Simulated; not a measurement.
This concerns the formation energy of MoN (rock salt, Fm-3m) from the elements. Reaction: Mo (bcc) + 1/2 N2 (gas) → MoN (rock salt). Negative: the products are lower in energy. The value is per atom of the solid.

MoN (rock salt, Fm-3m), 2 atoms in the cell; this is a structure built by hand that this text hasn't matched to a measured one; metallic (partly filled levels) with PBE; spin state with PBE: run without spin, k-point mesh 16×16×16 on the run's own vectors.
```
MoN
1.0
    3.06557     0.00000     0.00000
    0.00000     3.06557     0.00000
   -1.53279    -1.53279     2.16770
Mo N
1 1
Direct
  0.50000   0.50000   0.00000
  0.00000   0.00000   0.00000
```

Mo (bcc, Im-3m), 1 atom in the cell; spin state with PBE: run without spin, k-point mesh 26×26×26 on the run's own vectors. Conventional cell: a = 3.1612 Å, b = 3.1612 Å, c = 3.1612 Å, α = 90.00°, β = 90.00°, γ = 90.00°.

An isolated N2 molecule (singlet) in a box of 11 × 11 × 13 Å.

All numbers come from an electronic-structure code, plane waves with PAW, the program's default PAW set, cutoff 420 eV. The structures are at rest with PBE; other levels are single points on them. Neutral cells; Fermi-Dirac smearing of at most 0.10 eV in the solids, energies taken to zero width. The lattices are those relaxed with PBE, so at other levels the solids can be strained, which adds to the spread. The D3(BJ) dispersion term is counted only in PBE+D3(BJ); the other levels have none. Static lattices, no vibrational contributions. The d electrons get no Hubbard U.

Levels: PBE, PBE+D3(BJ), LDA, PBEsol, RPBE.

Question: Do the levels agree on the sign?

Answer: too close to call: PBE (-0.01); downhill: PBE+D3(BJ) (-0.12), LDA (-0.40), PBEsol (-0.20); uphill: RPBE (0.16) (values in eV/atom; within 0.02 eV/atom of zero counts as too close to call). The levels span 0.56 eV/atom, from LDA (-0.40) to RPBE (0.16). They disagree on the sign.
